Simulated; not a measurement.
**A self-consistent single point of HfBrN (Pmm2, 6 atoms in the cell) with the unnamed code**

Level of theory: PBEsol, default PAW files made with PBE (plane waves; the unnamed code).

Input as run:

Unnamed-code input:
```yaml
# HfBrN
crystal:
  lattice:
    - [3.57603100, 0.00000000, 0.00000000]
    - [0.00000000, 4.12455000, 0.00000000]
    - [0.00000000, 0.00000000, 8.94969600]
  atoms:
    - { symbol: Hf, position: [0.50000000, 0.00000000, 0.10167700] }
    - { symbol: Hf, position: [0.00000000, 0.50000000, 0.90391000] }
    - { symbol: Br, position: [0.50000000, 0.50000000, 0.67111000] }
    - { symbol: Br, position: [0.00000000, 0.00000000, 0.32889000] }
    - { symbol: N, position: [0.50000000, 0.50000000, 0.03405000] }
    - { symbol: N, position: [0.00000000, 0.00000000, 0.96595000] }
basis:
  ecutwfc: 420.0
kpoints:
  mp_grid: { grid: [7, 6, 3] }
hamiltonian:
  xc: pbesol
  pseudopotentials: { kind: paw }
scf:
  occupations: { method: fermi_dirac, width: 0.01 }
output:
  forces: true
  eigenvalues: true
  stress: true
```

Log, with long lists cut:

```
WARN dft: RAYON_NUM_THREADS=1 ignored (pool sized by the plan → 1); use --threads N
Pseudopotentials: kind: paw
Pseudopotential: Hf, paw, valence charge 26
Pseudopotential: Br, paw, valence charge 7
Pseudopotential: N, paw, valence charge 5
Crystal: 6 atoms, lattice volume = 132.004 Å³
Basis set: ecut = 420 eV, 2539 PW (Γ), exchange–correlation on 48×60×120 points (8 copies of the dense FFT grid, shifted against one another)
Bands: 46, of which v1, the nominal top of the filled ones, is band 38 counted from 1 (37 counted from 0)
Symmetry: 4 space group operations
Space group: Pmm2 (ITA 25), of the structure as read, at distance tolerance 5.1e-5 Å
k-points: 32 of 126 (time reversal used)
PAW frozen core: Hf, regenerated for the run's functional, and the local potential with it
PAW frozen core: Br, regenerated for the run's functional, and the local potential with it
PAW frozen core: N, regenerated for the run's functional, and the local potential with it
Initial density: superposition of atomic densities (neutral atoms: chi_scale 0, normalization atom), corrected by the library's trained network
Initial wavefunctions: pseudopotential atomic-orbital guess
Eigensolver: davidson
Functional: x = pbesol(κ = 0.804, μ = 0.12345679012345678), c = pbesol(β = 0.046)
SCF iter   1: F=—  HF=-37436.225746 eV  |F-HF|=—  |Δ(HF+E_count)|=         —  Δρ=8.55e-3  dr2=1.08e-1  ethr=1.77e-3  ⟨swp⟩=6.7  Hψ=5781  notcnv=0
all-band conjugate gradients solve this SCF's bands
preconditioner: auto → Resta (q_TF=auto, 2.488 Å⁻¹)
SCF iter   2: F=—  HF=-37436.202518 eV  |F-HF|=—  |Δ(HF+E_count)|=   2.32e-2  Δρ=2.09e-3  dr2=6.06e-3  ethr=1.42e-4  ⟨swp⟩=2.6  Hψ=2861  notcnv=0  defer=66
SCF iter   3: F=—  HF=-37436.202038 eV  |F-HF|=—  |Δ(HF+E_count)|=   4.80e-4  Δρ=9.49e-4  dr2=1.27e-3  ethr=7.98e-6  ⟨swp⟩=2.4  Hψ=2557  notcnv=0  defer=66
SCF iter   4: F=—  HF=-37436.202318 eV  |F-HF|=—  |Δ(HF+E_count)|=   2.80e-4  Δρ=4.07e-4  dr2=1.96e-4  ethr=1.67e-6  ⟨swp⟩=2.0  Hψ=2489  notcnv=0  defer=66
SCF iter   5: F=—  HF=-37436.202270 eV  |F-HF|=—  |Δ(HF+E_count)|=   4.72e-5  Δρ=1.34e-4  dr2=2.43e-5  ethr=2.57e-7  ⟨swp⟩=2.0  Hψ=2548  notcnv=0  defer=66
SCF iter   6: F=—  HF=-37436.202293 eV  |F-HF|=—  |Δ(HF+E_count)|=   2.29e-5  Δρ=4.17e-5  dr2=3.25e-6  ethr=3.20e-8  ⟨swp⟩=2.0  Hψ=2293  notcnv=0  defer=66
SCF iter   7: F=—  HF=-37436.202296 eV  |F-HF|=—  |Δ(HF+E_count)|=   2.47e-6  Δρ=2.08e-5  dr2=5.97e-7  ethr=4.28e-9  ⟨swp⟩=2.0  Hψ=2622  notcnv=0  defer=66
SCF iter   8: F=—  HF=-37436.202296 eV  |F-HF|=—  |Δ(HF+E_count)|=   1.33e-7  Δρ=8.95e-6  dr2=1.27e-7  ethr=7.86e-10  ⟨swp⟩=2.7  Hψ=2327  notcnv=0  defer=66
SCF iter   9: F=-37436.202296 eV  HF=-37436.202296 eV  |F-HF|=1.17e-8  |Δ(HF+E_count)|=   7.37e-9  Δρ=2.47e-6  dr2=1.26e-8  ethr=1.32e-10  ⟨swp⟩=10.8  Hψ=6521  notcnv=0
SCF 1 converged in 9 iterations: F = -37436.202296 eV  dr2 = 1.26e-8
SCF converged after 9 iterations
Free energy (F): -37436.202296 eV
Harris-Foulkes:  -37436.202296 eV  (|F-HF|=1.17e-8)
Internal energy: -37436.202296 eV  (E = F + TS)
E sigma→0 (E₀):  -37436.202296 eV
Fermi energy:    9.078730 eV
--- Per-component energies (eV) ---
  E_band       = -490.496633
  E_kinetic    = 1368.441646
  E_local      = -22896.633507  (includes V_loc(G=0)·N_el)
  E_nonlocal   = -2242.730771
  E_hartree    = 10694.676138
  E_xc         = -1236.145703
  E_vxc        = -889.866149  (∫ρ·V_xc dr)
  E_paw        = -18263.957973  (= ΣΔE_a)
  E_vpaw       = 2780.935987  (= ΣTr[D̂ρ^β])
  E_aug_tail   = 0.000179  (compensation charges beyond the density's cutoff)
  E_ewald      = -4862.595226
  E_core_change = 2.742921  (= ΣΔE_core)
  E_smearing   = -0.000000  (= −TS)
  E_closure    = 0.000000  (closes the sum)
  Σ components = -37436.202296   (vs F -37436.202296, Δ=0.00e0)
--- Forces (eV/Å), atoms counted from 1 ---
  atom   1  Hf    -0.00000000     0.00000000    -1.30527983
  atom   2  Hf     0.00000000     0.00000000     0.29693350
  atom   3  Br     0.00000000     0.00000000     0.19580111
  atom   4  Br     0.00000000     0.00000000     0.13153030
  atom   5  N      0.00000000     0.00000000     0.23208402
  atom   6  N      0.00000000     0.00000000     0.44888984
  max |Σ_I F_I| component: 4.11e-5 eV/Å
--- Stress (GPa, compression-positive) ---
       -3.166146       0.000000      -0.000000
        0.000000      -3.287311       0.000000
       -0.000000       0.000000      -2.024664
  P = ⅓ Tr σ = -2.8260 GPa (-28.260 kbar)
  The stress holds the Pulay correction. Without it, at fixed plane waves, as pw.x and ABINIT print it: P = -3.0197 GPa
--- Band table (eV; the first three rows and the last of 32) ---
  k-point 0: bands = ["-53.4528", "-53.3150", "-22.3374", "-22.2166", "-22.1336", "-22.0845", "-21.9164", "-21.9119", "-6.8899", "-6.4564", "-5.7784", "-5.1121", "-3.3932", "-3.3910", "-3.3750", "-3.3722", "-3.3503", "-3.3373", "-3.2963", "-3.2510", [...]
  k-point 1: bands = ["-53.4528", "-53.3150", "-22.3374", "-22.2166", "-22.1336", "-22.0845", "-21.9164", "-21.9119", "-6.8458", "-6.5337", "-5.7417", "-5.1135", "-3.3932", "-3.3910", "-3.3749", "-3.3722", "-3.3503", "-3.3373", "-3.2956", "-3.2510", [...]
  k-point 2: bands = ["-53.4522", "-53.3154", "-22.3456", "-22.2627", "-22.1227", "-22.0496", "-21.9276", "-21.9215", "-6.8207", "-6.4389", "-5.6327", "-5.0087", "-3.3926", "-3.3924", "-3.3819", "-3.3721", "-3.3472", "-3.3350", "-3.2942", "-3.2528", [...]
  k-point 31: bands = ["-53.4458", "-53.3120", "-22.3864", "-22.3679", "-22.2356", "-22.1136", "-21.9651", "-21.9388", "-6.2992", "-6.0389", "-4.5812", "-4.5160", "-3.4031", "-3.3893", "-3.3839", "-3.3836", "-3.3734", "-3.3076", "-3.2755", [...]
```

The run converged in 9 iterations.

The starting cell comes from a database of computed structures (which also holds hypothetical and non-ambient phases and stackings), without a prior relaxation at this level. Its lattice was rescaled by up to half a per cent. One atom was moved a little off its site on purpose. Spin-orbit coupling is off. Forces in this geometry exceed 1 eV/Å. The unnamed code's pressure includes its estimate of the finite-basis (Pulay) stress.
